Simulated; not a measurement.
Band gap of insulating or semiconducting compounds of the rutile structure type: r2SCAN against PBEsol

unnamed code (plane waves, PAW); cells keep the symmetry of their structure type. The program is a plane-wave DFT code; potentials: the later of its two PAW sets. No spin-orbit coupling. PBEsol gaps are read at band edges searched over the zone in cells relaxed at that level, r2SCAN gaps at band edges searched over the zone in cells relaxed at that level. The two cells differ, so the slope holds a volume effect too.

Here x stands for PBEsol gap and y for r2SCAN gap.

| solid | PBEsol gap (eV) | r2SCAN gap (eV) |
|---|---|---|
| SnO2 | 0.92 | 1.77 |
| TiO2 | 1.87 | 2.22 |
| ZnF2 | 3.45 | 4.28 |
| MgH2 | 3.47 | 4.38 |
| SiO2 | 5.35 | 6.51 |
| MgF2 | 6.89 | ? |

The 5 complete rows are fitted with a straight line, y against x. With u = x - 3.0, the rows have u = -2.0800, -1.1300, 0.4500, 0.4700, 2.3500. Means: u 0.012000, y 3.832. About the means, the sum of products is 12.863 and the sum of squares of u is 11.548; the slope is their ratio. Least squares gives y = 3.819 + 1.1138·u. Residuals (row less fit): 0.268, -0.340, -0.040, 0.038, 0.074; standard error 0.256 (degrees of freedom: 3). The slope is 1.11 with a standard error of 0.075.

Problem. What does the fit predict for y at x = 6.89, and how far is the calculated value from it?

Solution. u = 3.8900, so y = 3.819 + 1.1138 × 3.8900 = 8.152 eV. The calculation gives 8.07 eV, 0.082 eV below the prediction (1.3 % of the range of y in the table). The row lies outside the fitted rows, so this is an extrapolation. From the scatter of the fitted rows alone, a prediction at this place has a standard error of 0.404 eV, so the miss is 0.2 times that.

SiO2 is here stishovite, a high-pressure form. Spin-orbit coupling is left out, which can shift this property for SnO2. The rows are a random draw from the solids of this series computed here; series whose standard error about the line passes 12 to 30 % of the range of y, or with no trend, aren't shown in this form.
